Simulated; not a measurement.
## A constructed model of the (100) surface of bcc Fe, ferromagnetic, from a spin-polarised start, a pseudomorphic layer of Ni in the host's stacking (bottom of the slab: a bare face, its two planes held)

Level of theory: PBE (plane waves to 420 eV, PAW).

Slab: 7 atoms, 8.9 Å thick at the start (thin: gaps and levels are the slab's own); k 13x13x1, smearing 0.1 eV, dipole-corrected; 2 atoms held, the rest relaxed; symmetry of the start imposed; spin-polarised, the Ni moment started against the host's and ending parallel to it; orders that need a larger cell were not tried, no spin-orbit, no U. It is one candidate, not shown to be the stable structure of the face.

The work function of the top face is 4.46 eV and the energy released by relaxation is 0.45 eV, which depends on the chosen starting height of the Ni layer: it was set too far out and moved inward by 0.35 Å. The magnetic moment of the cell comes out as 15.87 μB and the cost is very roughly 7 core-minutes.
